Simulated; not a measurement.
Step 6 of a relaxation of a melt-quenched model of amorphous Ga26O36. It is a model cell: composition and starting density were chosen by hand, and all elements were melted together.

```
CELL_PARAMETERS angstrom
      9.24311     0.00000     0.00000
      0.00000     9.24311     0.00000
      0.00000     0.00000     9.24311
ATOMIC_POSITIONS crystal
  Ga 0.83520 0.01080 0.89673
  Ga 0.78165 0.09043 0.20102
  Ga 0.59370 0.33626 0.64842
  Ga 0.05995 0.32380 0.94189
  Ga 0.51938 0.84599 0.03096
  Ga 0.10102 0.60024 0.66647
  Ga 0.31996 0.25260 0.76985
  Ga 0.78635 0.48716 0.92721
  Ga 0.61654 0.45671 0.25650
  Ga 0.56176 0.16552 0.34267
  Ga 0.00434 0.87497 0.36211
  Ga 0.45786 0.48382 0.97470
  Ga 0.82209 0.02141 0.55720
  Ga 0.31016 0.42259 0.46782
  Ga 0.60140 0.81378 0.39154
  Ga 0.27452 0.32230 0.17193
  Ga 0.98929 0.28102 0.29543
  Ga 0.77249 0.67743 0.67810
  Ga 0.99298 0.71117 0.98957
  Ga 0.52599 0.99217 0.68109
  Ga 0.90967 0.30225 0.66232
  Ga 0.15701 0.08969 0.54785
  Ga 0.42905 0.66740 0.70670
  Ga 0.20100 0.91193 0.85340
  Ga 0.88329 0.60045 0.33748
  Ga 0.31484 0.97664 0.21320
  O  0.17762 0.97720 0.35664
  O  0.14317 0.70647 0.83567
  O  0.97039 0.49653 0.01171
  O  0.32499 0.93151 0.01672
  O  0.64488 0.41466 0.04211
  O  0.00197 0.21325 0.49117
  O  0.18234 0.09429 0.76133
  O  0.99573 0.72579 0.22110
  O  0.16555 0.41093 0.32691
  O  0.81013 0.68759 0.87975
  O  0.49465 0.67820 0.91863
  O  0.89907 0.20949 0.85608
  O  0.41834 0.47441 0.17962
  O  0.59531 0.71056 0.58456
  O  0.28003 0.60014 0.56826
  O  0.00847 0.93513 0.56626
  O  0.93117 0.64230 0.54400
  O  0.53240 0.99766 0.47877
  O  0.38282 0.16384 0.23695
  O  0.00539 0.91677 0.95434
  O  0.73267 0.93822 0.72365
  O  0.07304 0.40621 0.73146
  O  0.37415 0.86716 0.72624
  O  0.45246 0.45353 0.75782
  O  0.75766 0.45350 0.71980
  O  0.27918 0.34737 0.95331
  O  0.83337 0.41098 0.30363
  O  0.74512 0.20882 0.57606
  O  0.68635 0.64655 0.30014
  O  0.47547 0.84676 0.23300
  O  0.29703 0.24312 0.56451
  O  0.52273 0.38232 0.44848
  O  0.79330 0.91801 0.37926
  O  0.09177 0.23025 0.12411
  O  0.68519 0.97099 0.03054
  O  0.51199 0.17619 0.76397
```

Level of theory: PBE, scalar-relativistic without spin-orbit coupling (plane waves to 420 eV, PAW). Sampling: the zone centre alone; Fermi-Dirac width 0.02 eV; no spin polarisation.

Q: List the forces that the calculation returns.

A: 
```tsv
atom	Fx	Fy	Fz
Ga1	0.06	0.07	-0.16
Ga2	-0.28	-0.12	-0.01
Ga3	0.01	-0.05	-0.06
Ga4	-0.09	-0.01	-0.04
Ga5	-0.07	-0.04	-0.02
Ga6	-0.02	-0.06	0.07
Ga7	0.06	-0.09	0.15
Ga8	0.03	-0.03	-0.02
Ga9	-0.06	-0.03	-0.03
Ga10	-0.08	0.09	0.18
Ga11	0.07	-0.13	0.01
Ga12	0.02	0.01	-0.02
Ga13	-0.01	0.16	-0.16
Ga14	0.12	-0.04	0.01
Ga15	-0.01	-0.04	0.04
Ga16	0.02	0.01	-0.07
Ga17	0.01	-0.03	-0.01
Ga18	0.00	-0.03	0.02
Ga19	0.04	-0.02	-0.01
Ga20	0.08	0.00	-0.01
Ga21	-0.05	0.10	0.00
Ga22	-0.08	-0.19	0.03
Ga23	0.01	-0.01	0.03
Ga24	-0.02	0.00	0.01
Ga25	0.07	-0.05	-0.03
Ga26	0.00	-0.02	0.02
O27	0.02	0.08	0.05
O28	0.01	0.01	0.02
O29	-0.01	0.03	0.06
O30	0.06	0.05	-0.02
O31	-0.07	0.06	-0.01
O32	-0.02	-0.07	-0.03
O33	0.04	-0.05	0.01
O34	0.01	0.01	0.11
O35	0.02	-0.08	0.03
O36	-0.01	-0.02	-0.08
O37	-0.02	0.02	-0.01
O38	-0.02	-0.04	-0.01
O39	-0.01	0.05	-0.04
O40	0.00	0.00	-0.05
O41	-0.01	-0.01	-0.03
O42	0.08	-0.02	0.03
O43	0.01	0.00	-0.07
O44	-0.03	0.05	0.03
O45	-0.10	0.07	0.07
O46	0.02	-0.08	0.05
O47	-0.04	-0.01	0.05
O48	-0.10	0.06	0.09
O49	0.01	-0.01	-0.03
O50	0.09	0.11	-0.05
O51	0.01	0.02	-0.03
O52	0.10	0.03	-0.09
O53	0.02	0.04	0.02
O54	-0.10	0.05	0.10
O55	-0.03	-0.05	0.00
O56	0.03	-0.01	0.00
O57	0.11	0.27	-0.18
O58	-0.09	-0.08	-0.07
O59	0.05	-0.01	-0.01
O60	0.10	0.01	-0.02
O61	0.08	0.08	0.21
O62	-0.06	-0.01	-0.02
```
(forces in eV/Å)
